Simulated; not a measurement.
Start of a relaxation of (SrTiO3)7/(BaTiO3)2 cubic perovskite (001) superlattice on BaTiO3 (BaTiO3 held in this type, which need not be the stable form; untilted and non-polar, as the cell's symmetry holds it, where a distortion can lie lower):

```yaml
crystal:
  lattice:
    - [4.01929, 0.00000, 0.00000]
    - [0.00000, 4.01929, 0.00000]
    - [0.00000, 0.00000, 34.98970]
  atoms:
    - { symbol: Sr, position: [0.00000, 0.00000, 0.00000] }
    - { symbol: O, position: [0.50000, 0.50000, 0.00000] }
    - { symbol: Ti, position: [0.50000, 0.50000, 0.05502] }
    - { symbol: O, position: [0.50000, 0.00000, 0.05502] }
    - { symbol: O, position: [0.00000, 0.50000, 0.05502] }
    - { symbol: Sr, position: [0.00000, 0.00000, 0.11004] }
    - { symbol: O, position: [0.50000, 0.50000, 0.11004] }
    - { symbol: Ti, position: [0.50000, 0.50000, 0.16506] }
    - { symbol: O, position: [0.50000, 0.00000, 0.16506] }
    - { symbol: O, position: [0.00000, 0.50000, 0.16506] }
    - { symbol: Sr, position: [0.00000, 0.00000, 0.22007] }
    - { symbol: O, position: [0.50000, 0.50000, 0.22007] }
    - { symbol: Ti, position: [0.50000, 0.50000, 0.27509] }
    - { symbol: O, position: [0.50000, 0.00000, 0.27509] }
    - { symbol: O, position: [0.00000, 0.50000, 0.27509] }
    - { symbol: Sr, position: [0.00000, 0.00000, 0.33011] }
    - { symbol: O, position: [0.50000, 0.50000, 0.33011] }
    - { symbol: Ti, position: [0.50000, 0.50000, 0.38513] }
    - { symbol: O, position: [0.50000, 0.00000, 0.38513] }
    - { symbol: O, position: [0.00000, 0.50000, 0.38513] }
    - { symbol: Sr, position: [0.00000, 0.00000, 0.44015] }
    - { symbol: O, position: [0.50000, 0.50000, 0.44015] }
    - { symbol: Ti, position: [0.50000, 0.50000, 0.49517] }
    - { symbol: O, position: [0.50000, 0.00000, 0.49517] }
    - { symbol: O, position: [0.00000, 0.50000, 0.49517] }
    - { symbol: Sr, position: [0.00000, 0.00000, 0.55018] }
    - { symbol: O, position: [0.50000, 0.50000, 0.55018] }
    - { symbol: Ti, position: [0.50000, 0.50000, 0.60520] }
    - { symbol: O, position: [0.50000, 0.00000, 0.60520] }
    - { symbol: O, position: [0.00000, 0.50000, 0.60520] }
    - { symbol: Sr, position: [0.00000, 0.00000, 0.66022] }
    - { symbol: O, position: [0.50000, 0.50000, 0.66022] }
    - { symbol: Ti, position: [0.50000, 0.50000, 0.71524] }
    - { symbol: O, position: [0.50000, 0.00000, 0.71524] }
    - { symbol: O, position: [0.00000, 0.50000, 0.71524] }
    - { symbol: Ba, position: [0.00000, 0.00000, 0.77268] }
    - { symbol: O, position: [0.50000, 0.50000, 0.77268] }
    - { symbol: Ti, position: [0.50000, 0.50000, 0.83011] }
    - { symbol: O, position: [0.50000, 0.00000, 0.83011] }
    - { symbol: O, position: [0.00000, 0.50000, 0.83011] }
    - { symbol: Ba, position: [0.00000, 0.00000, 0.88755] }
    - { symbol: O, position: [0.50000, 0.50000, 0.88755] }
    - { symbol: Ti, position: [0.50000, 0.50000, 0.94498] }
    - { symbol: O, position: [0.50000, 0.00000, 0.94498] }
    - { symbol: O, position: [0.00000, 0.50000, 0.94498] }
```

These are PBE (plane waves to 420 eV, PAW) values and carry that method's errors. Spin–orbit coupling is left out; the runs are not spin-polarised. Its k-point mesh 6×6×1, Fermi–Dirac width 0.01 eV.

Held fixed: cell quantities a, b, angles; free forces relaxed under 0.02 eV/Å.

Task: What does it relax into, and how much energy is released?

Result: The energy falls by 0.053 eV, and the end has space group P4/mmm, which the start had and the run cannot lower.

```yaml
crystal:
  lattice:
    - [4.01929, 0.00000, 0.00000]
    - [0.00000, 4.01929, 0.00000]
    - [0.00000, 0.00000, 35.24738]
  atoms:
    - { symbol: Sr, position: [0.00000, 0.00000, 0.99922] }
    - { symbol: O, position: [0.50000, 0.50000, 0.99918] }
    - { symbol: Ti, position: [0.50000, 0.50000, 0.05438] }
    - { symbol: O, position: [0.50000, 0.00000, 0.05440] }
    - { symbol: O, position: [0.00000, 0.50000, 0.05440] }
    - { symbol: Sr, position: [0.00000, 0.00000, 0.10948] }
    - { symbol: O, position: [0.50000, 0.50000, 0.10950] }
    - { symbol: Ti, position: [0.50000, 0.50000, 0.16466] }
    - { symbol: O, position: [0.50000, 0.00000, 0.16466] }
    - { symbol: O, position: [0.00000, 0.50000, 0.16466] }
    - { symbol: Sr, position: [0.00000, 0.00000, 0.21980] }
    - { symbol: O, position: [0.50000, 0.50000, 0.21981] }
    - { symbol: Ti, position: [0.50000, 0.50000, 0.27496] }
    - { symbol: O, position: [0.50000, 0.00000, 0.27496] }
    - { symbol: O, position: [0.00000, 0.50000, 0.27496] }
    - { symbol: Sr, position: [0.00000, 0.00000, 0.33011] }
    - { symbol: O, position: [0.50000, 0.50000, 0.33011] }
    - { symbol: Ti, position: [0.50000, 0.50000, 0.38526] }
    - { symbol: O, position: [0.50000, 0.00000, 0.38526] }
    - { symbol: O, position: [0.00000, 0.50000, 0.38526] }
    - { symbol: Sr, position: [0.00000, 0.00000, 0.44042] }
    - { symbol: O, position: [0.50000, 0.50000, 0.44042] }
    - { symbol: Ti, position: [0.50000, 0.50000, 0.49556] }
    - { symbol: O, position: [0.50000, 0.00000, 0.49556] }
    - { symbol: O, position: [0.00000, 0.50000, 0.49556] }
    - { symbol: Sr, position: [0.00000, 0.00000, 0.55074] }
    - { symbol: O, position: [0.50000, 0.50000, 0.55072] }
    - { symbol: Ti, position: [0.50000, 0.50000, 0.60584] }
    - { symbol: O, position: [0.50000, 0.00000, 0.60583] }
    - { symbol: O, position: [0.00000, 0.50000, 0.60583] }
    - { symbol: Sr, position: [0.00000, 0.00000, 0.66100] }
    - { symbol: O, position: [0.50000, 0.50000, 0.66104] }
    - { symbol: Ti, position: [0.50000, 0.50000, 0.71598] }
    - { symbol: O, position: [0.50000, 0.00000, 0.71522] }
    - { symbol: O, position: [0.00000, 0.50000, 0.71522] }
    - { symbol: Ba, position: [0.00000, 0.00000, 0.77302] }
    - { symbol: O, position: [0.50000, 0.50000, 0.77317] }
    - { symbol: Ti, position: [0.50000, 0.50000, 0.83011] }
    - { symbol: O, position: [0.50000, 0.00000, 0.83011] }
    - { symbol: O, position: [0.00000, 0.50000, 0.83011] }
    - { symbol: Ba, position: [0.00000, 0.00000, 0.88721] }
    - { symbol: O, position: [0.50000, 0.50000, 0.88705] }
    - { symbol: Ti, position: [0.50000, 0.50000, 0.94424] }
    - { symbol: O, position: [0.50000, 0.00000, 0.94500] }
    - { symbol: O, position: [0.00000, 0.50000, 0.94500] }
```
